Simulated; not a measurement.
Most stable of the computed structures of the (113) surface of silicon against the chemical potentials. Δμ(H) counts from half an H2 molecule at 0 K. Candidates: 1 pair of surface atoms bonded, one H, on a one-bond Si at depth 0.4 Å; 1 pair of surface atoms bonded, H on 3 of 4 dangling bonds, none on a paired Si at depth 0.0 Å; 1 pair of surface atoms bonded, H on 3 of 4 dangling bonds, none on a one-bond Si at depth 0.4 Å; 1 pair of surface atoms bonded, H on all but both atoms of one pair (paired Si at depth 0.0 Å); 1 pair of surface atoms bonded, one H, on a paired Si at depth 0.0 Å; 1 pair of surface atoms bonded, H on every dangling bond; 1 pair of surface atoms bonded, H on both atoms of one pair (paired Si at depth 0.0 Å) alone; 1 pair of surface atoms bonded, no caps. Reservoirs: Si: silicon. These are constructed structures in small cells; real faces may alloy, dewet or reconstruct in larger ones, and not all known structures of the face are among them. Slabs of about 17 Å, Fermi-Dirac smearing of 0.025 eV. Bottom of the slabs: built like the top, H on every dangling bond, free. Relaxed from the named starts with such symmetry as they have, on meshes of like density; energies extrapolated to zero smearing; spin-polarised for the partly capped candidates, without spin for the bare and the fully capped one; no spin-orbit coupling, no U.

These are PBE (plane waves to 420 eV, PAW) values and carry that method's errors.

```
Δμ(H) (eV)                                          lowest structure
----------  --------------------------------------------------------
-2.0                         1 pair of surface atoms bonded, no caps
-1.5                         1 pair of surface atoms bonded, no caps
-1.0                         1 pair of surface atoms bonded, no caps
-0.5                                                             ___
0.0         1 pair of surface atoms bonded, H on every dangling bond
```

Problem. What belongs in the gaps?

Solution. 
- -0.5, lowest structure: 1 pair of surface atoms bonded, H on every dangling bond
